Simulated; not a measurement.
# Defect calculation: C on the Ga site (broken-bond start) in wurtzite GaN

Calculation: PBE, PAW (plane waves to 420 eV). A 3×2×2 supercell of 96 sites was used; the energies come from a 2×2×2 shifted sampling of its zone. Sites at the start: the Ga site; started 0.95 Å off site, one bond broken. Charged cells carry a point-charge image correction with potential alignment at far atoms. Dielectric constants: PBE linear response of the host. Host gap at this level: 1.71 eV. Finite-size and sampling errors can reach tenths of an eV here. The semilocal functional narrows the gap, so deep levels can fall outside it. Spin–orbit coupling is left out. Each state is the lowest found from its start.

```json
[
 {"charge": "+1", "moment (μB)": "not spin-polarised", "largest move off a lattice site (Å)": "0.50", "image correction with alignment (eV)": "0.02"},
 {"charge": "0*", "moment (μB)": "1.0", "largest move off a lattice site (Å)": "0.59", "image correction with alignment (eV)": "–"},
 {"charge": "−1*", "moment (μB)": "not spin-polarised", "largest move off a lattice site (Å)": "0.97", "image correction with alignment (eV)": "–"}
]
```

* The charge transition levels that lead to these states come out above the host's conduction-band edge at this level of theory, so this cell gives them no level in the gap. That alone doesn't make the defect a shallow donor: the largest move grows with each added electron, which points to electrons held at least partly near the defect.

Not the lowest form at charge +1: the same atoms from another start ended lower there, by 0.21 eV.

Flagged in the runs: a host whose relaxation on this sampling wasn't shown to rest, a strain field that reaches the edge of the cell.
